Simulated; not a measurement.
Starting structure for the (115) surface of silicon, 2 pairs of surface atoms bonded, B on one of 6 surface atoms, no caps (bottom of the slab: built like the top, H on every dangling bond, free).

```
CELL_PARAMETERS angstrom
      7.73575     0.00000     0.00000
      1.93394    10.04903     0.00000
      0.00000     0.00000    30.50000
ATOMIC_POSITIONS crystal
  Si 0.10077 0.00000 0.31527
  Si 0.39923 0.00000 0.31527
  Si 0.44444 0.22222 0.34115
  Si 0.94444 0.22222 0.34115
  Si 0.19336 0.62963 0.34978
  Si 0.49182 0.62963 0.34978
  Si 0.53704 0.85185 0.37567
  Si 0.03704 0.85185 0.37567
  Si 0.18519 0.25926 0.38430
  Si 0.68519 0.25926 0.38430
  Si 0.62963 0.48148 0.41018
  Si 0.12963 0.48148 0.41018
  Si 0.27778 0.88889 0.41881
  Si 0.77778 0.88889 0.41881
  Si 0.72222 0.11111 0.44470
  Si 0.22222 0.11111 0.44470
  Si 0.37037 0.51852 0.45333
  Si 0.87037 0.51852 0.45333
  Si 0.81481 0.74074 0.47921
  Si 0.31481 0.74074 0.47921
  Si 0.46296 0.14815 0.48784
  Si 0.96296 0.14815 0.48784
  Si 0.90741 0.37037 0.51373
  Si 0.40741 0.37037 0.51373
  Si 0.55556 0.77778 0.52236
  Si 0.05556 0.77778 0.52236
  Si 0.00000 0.00000 0.54824
  Si 0.50000 0.00000 0.54824
  Si 0.64815 0.40741 0.55687
  Si 0.14815 0.40741 0.55687
  Si 0.09259 0.62963 0.58276
  Si 0.59259 0.62963 0.58276
  Si 0.74074 0.03704 0.59139
  Si 0.24074 0.03704 0.59139
  Si 0.18519 0.25926 0.61727
  Si 0.68519 0.25926 0.61727
  Si 0.83333 0.66667 0.62590
  Si 0.33333 0.66667 0.62590
  Si 0.27778 0.88889 0.65179
  Si 0.77778 0.88889 0.65179
  Si 0.92593 0.29630 0.66042
  Si 0.42593 0.29630 0.66042
  B  0.26960 0.51852 0.69614
  Si 0.97114 0.51852 0.67646
  Si 0.01852 0.92593 0.69493
  Si 0.51852 0.92593 0.69493
  Si 0.36219 0.14815 0.73065
  Si 0.06373 0.14815 0.71098
  H  0.05354 0.97582 0.26935
  H  0.45856 0.97582 0.26935
  H  0.42130 0.31479 0.30341
  H  0.92130 0.31479 0.30341
  H  0.14613 0.60545 0.30386
  H  0.55115 0.60545 0.30386
```

Computed with PBE (plane waves to 420 eV, PAW).

Set-up: 54 atoms, 14.1 Å thick at the start with caps and adatoms; mesh 4x3x1; 0.025 eV smearing; dipole correction on; 8 atoms held, the rest relaxed; no symmetry held; spin-polarised, no spin-orbit, no U. Held atoms (counted from 1): 21, 22, 23, 24, 25, 26, 27, 28.

### Question
Which atoms move most when this structure relaxes, how far, and what energy is gained?

### Answer
the energy falls by 5.47 eV; 2 B–Si bonds formed. In PBE it is, or lies within 0.01 eV a 1x1 cell of, the lowest of the 2 structures of its composition computed so far; subsurface sites and larger cells were not tried. Moves over a fifth of the largest (Å, atoms counted from 1):

| atom | Δx | Δy | Δz |
|---|---|---|---|
| B43 | -0.03 | -0.20 | -1.04 |
| Si46 | -0.11 | 0.40 | -0.48 |
| Si48 | 0.16 | -0.28 | -0.43 |
| Si47 | 0.11 | 0.07 | -0.43 |
| Si44 | 0.30 | -0.08 | -0.18 |
| Si45 | 0.01 | -0.15 | 0.27 |
| H49 | -0.19 | -0.11 | 0.20 |
| H53 | -0.20 | -0.10 | 0.20 |
| H50 | 0.15 | -0.13 | 0.18 |
| Si39 | -0.14 | -0.18 | 0.05 |
| H54 | 0.13 | -0.08 | 0.15 |

Path of the relaxation:

| step | E − E_final (eV) | largest force component (eV/Å) |
|---|---|---|
| 1 | 5.472 | 2.675 |
| 2 | 3.453 | 2.908 |
| 3 | 2.020 | 2.661 |
| 4 | 1.085 | 1.706 |
| 6 | 0.105 | 0.372 |
| 7 | 0.010 | 0.130 |
| 8 | 0.001 | 0.036 |
| 9 | 0.000 | 0.021 |
